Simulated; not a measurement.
Wurtzite MgSe (model structure)

Level of theory: LDA (PAW).

Numerical settings: plane-wave cutoff 500 eV, 12×12×6 k mesh (along the axes of the cell as run), gaussian smearing 0.02 eV, scalar-relativistic PAW data made under PBE.

Cell (relaxed at this level):

```
CELL_PARAMETERS angstrom
      2.08590    -3.61288     0.00000
      2.08590     3.61288     0.00000
      0.00000     0.00000     6.71465
ATOMIC_POSITIONS crystal
  Mg 0.33333 0.66667 0.99878
  Mg 0.66667 0.33333 0.49878
  Se 0.33333 0.66667 0.37822
  Se 0.66667 0.33333 0.87822
```

```json
{
 "band_gap": "2.55 eV (on the SCF k mesh)"
}
```

Note: the relaxation could raise the start's symmetry but not lower it, so the cell can be a saddle point.

Spin–orbit coupling is not included.

It cost around 30 core-seconds (rough) of CPU time.

A model structure was made by putting elements into a prototype or built by hand; it is no filed structure, need not be a known phase, and can be a saddle point held by its symmetry.
